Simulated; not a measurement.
Start of a relaxation of a one-dimensional MgO body, 16 atoms a period, form 2:

```
CELL_PARAMETERS angstrom
     21.50000     0.00000     0.00000
      0.00000    13.50000     0.00000
      0.00000     0.00000     2.98000
ATOMIC_POSITIONS crystal
  Mg 0.25744 0.42222 0.00000
  O  0.32674 0.42222 0.50000
  O  0.25744 0.57778 0.00000
  Mg 0.32674 0.57778 0.50000
  Mg 0.39605 0.42222 0.00000
  O  0.46535 0.42222 0.50000
  O  0.39605 0.57778 0.00000
  Mg 0.46535 0.57778 0.50000
  Mg 0.53465 0.42222 0.00000
  O  0.60395 0.42222 0.50000
  O  0.53465 0.57778 0.00000
  Mg 0.60395 0.57778 0.50000
  Mg 0.67326 0.42222 0.00000
  O  0.74256 0.42222 0.50000
  O  0.67326 0.57778 0.00000
  Mg 0.74256 0.57778 0.50000
```

Method: PBE (plane waves to 420 eV, PAW). Mesh 1×1×12. No spin polarisation. Periodic along z alone, with about 11 Å of vacuum beside it. A hypothetical model. On relaxing, bonds broke or formed, so the name tells the start alone. Fermi–Dirac width 0.02 eV. Atoms and the period are free.

### Question
What does it relax into, and how much energy is released?

### Answer
The free energy falls by 2.054 eV a period.

```
CELL_PARAMETERS angstrom
     21.50000     0.00000     0.00000
      0.00000    13.50000     0.00000
      0.00000     0.00000     2.96988
ATOMIC_POSITIONS crystal
  Mg 0.27707 0.43808 0.00000
  O  0.33030 0.39974 0.50000
  O  0.27014 0.57539 0.00000
  Mg 0.32727 0.59622 0.50000
  Mg 0.40069 0.42033 0.00000
  O  0.46602 0.41801 0.50000
  O  0.39955 0.58238 0.00000
  Mg 0.46525 0.57787 0.50000
  Mg 0.53475 0.42213 0.00000
  O  0.60045 0.41762 0.50000
  O  0.53398 0.58199 0.00000
  Mg 0.59931 0.57967 0.50000
  Mg 0.67273 0.40378 0.00000
  O  0.72986 0.42461 0.50000
  O  0.66970 0.60026 0.00000
  Mg 0.72293 0.56192 0.50000
```
